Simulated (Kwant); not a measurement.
Model: Hückel tight-binding model, one pz orbital an atom, one spin, coherent transport at 0 K (Kwant). Conductance is in e²/h.

System: π system c1ccc2cc3cc4ccccc4cc3cc2c1 between two chain leads. The π system is taken as planar. Atoms are numbered from 0 in the order of the SMILES. Site energies (eV, carbon 0): [0.0, 0.0, 0.0, 0.0, 0.0, 0.0, 0.0, 0.0, 0.0, 0.0, 0.0, 0.0, 0.0, 0.0, 0.0, 0.0, 0.0, 0.0]. Bonds (i, j, β in eV): (0,1,-3) (1,2,-3) (2,3,-3) (3,4,-3) (4,5,-3) (5,6,-3) (6,7,-3) (7,8,-3) (8,9,-3) (9,10,-3) (10,11,-3) (11,12,-3) (12,13,-3) (13,14,-3) (14,15,-3) (15,16,-3) (16,17,-3) (17,0,-3) (16,3,-3) (14,5,-3) (12,7,-3). Leads: chains of hopping −4.5 eV, joined by −0.6 eV to atoms 2 and 8.

Site energies and bond integrals are typed Hückel values.

Sweep values stay those of the base run.

One input was changed, with this effect: transmission at E = 0 < 1e-12 → 0.00046.

Which change was it?
A) contacts moved from atoms [2, 8] to [2, 15]
B) contacts moved from atoms [2, 8] to [0, 11]
C) contacts moved from atoms [2, 8] to [0, 4]
D) contacts moved from atoms [2, 8] to [0, 2]
E) contacts moved from atoms [2, 8] to [0, 13]
F) contacts moved from atoms [2, 8] to [2, 6]

E, contacts moved from atoms [2, 8] to [0, 13]
